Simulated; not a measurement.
A bare Be wire along [11-20], 7 atoms a period, stretched and compressed along its axis from its relaxed period of 2.175 Å, atoms relaxed at each length.

The numbers are results of PBE (plane waves to 420 eV, PAW), not measurements. Mesh 1×1×28. No spin polarisation. It repeats along c; a and b span vacuum. An idealised model, cut from the bulk lattice. Symmetry and one short period hold its shape; lower forms weren't sought. Buckling under compression is shut out by symmetry and the short period. Energies are free energies at a Fermi–Dirac width of 0.05 eV, from the unstrained cell.

```tsv
strain (%)	energy (meV a period)	axial force (nN)
-3.0	+60	-2.91
-1.5	+15	-1.49
0.0	0	-0.01
+1.5	…	…
+3.0	…	…
+6.0	+208	+4.76
```

Problem. What belongs in the gaps?

Solution. 
- +1.5, energy (meV a period): +14
- +1.5, axial force (nN): +1.39
- +3.0, energy (meV a period): +55
- +3.0, axial force (nN): +2.65
